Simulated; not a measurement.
Ladder of methods for the elastic constant C44 of A15 Nb₃Sn (cubic form, which distorts at low temperature)

Reference value: 39.6 GPa (measured, 300 K, no zero-point or thermal correction; as tabulated in Lu and Klein (1997), arXiv:cond-mat/9704251).

Q: Put these levels in order of the elastic constant C44 that they give for A15 Nb₃Sn (cubic form, which distorts at low temperature), smallest first: LDA, PBEsol, r²SCAN.

A: r²SCAN (29.0 GPa), PBEsol (33.9 GPa), LDA (35.6 GPa)

Unless a cell is named, each level is at its own relaxed cell (LDA 17.79, PBEsol 18.18, r²SCAN 18.66 Å³/atom).

Differences against the reference: LDA -10.1 %, PBEsol -14.4 %, r²SCAN -27 %.

The reference isn't brought to a static lattice, while the calculations are for one, so the differences are not the levels' errors alone. Most crystals stiffen on cooling, but cubic Nb₃Sn is an exception: its shear constants, C44 among them, soften as it cools towards its distortion, so a measured value at 300 K can lie above that of the cold cubic crystal. PBEsol, r²SCAN, LDA: symmetry holds this phase in the static calculation, where it need not be a minimum. Each level is taken at its own relaxed cell. Cutoffs differ between the levels. The program's density-functional and Hartree–Fock values are scalar-relativistic unless marked +SOC, with PAW data made under PBE.

Differences are worked out from the printed values.
